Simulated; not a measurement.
An input (PBE, PAW, 420 eV (no spin-orbit coupling)):

Input:
```yaml
crystal:
  lattice:
    - [3.4007183755, 0, 0]
    - [0, 4.8093420484, 0]
    - [0, 0, 16.7003591877]
  atoms:
    - { symbol: As, position: [0.75, 0.5, 0.4490921372] }
    - { symbol: B, position: [0.25, 0.25, 0.4490921372] }
    - { symbol: As, position: [1.25, 1, 0.5509078628] }
    - { symbol: B, position: [0.75, 0.75, 0.5509078628] }
basis: { ecutwfc: 420, ecutrho_ratio: 4, xc_grid: 2, fft_grid_basis: typed }
kpoints: { mp_grid: { grid: [10, 7, 1] } }
hamiltonian:
  xc: pbe
  dispersion: none
  pseudopotentials: { kind: paw }
scf: { occupations: { method: fermi_dirac, width: 0.05 }, convergence: { dr2_threshold: 0.0000000004 } }
relax: { f_tol: 0.01, max_steps: 50 }
output: { forces: true, stress: true }
checkpoint: { write: state.ck, write_every: 1000 }
```

Question: Which symmetry and how many k-points will the program report, and about how many plane waves at Γ?

Answer: Space group Pmn21 (ITA 31) with 4 operations, k-points 24 of 70, and 5317 plane waves at Γ.

No phonon test of stability was made. The cell was made from BAs in the zinc blende structure (space group F-43m, No. 216) by this change: a free-standing slab of 2 layers (4 atoms, 2 a layer) is cut normal to [110], with 15 Å of vacuum and the in-plane cell held at bulk.
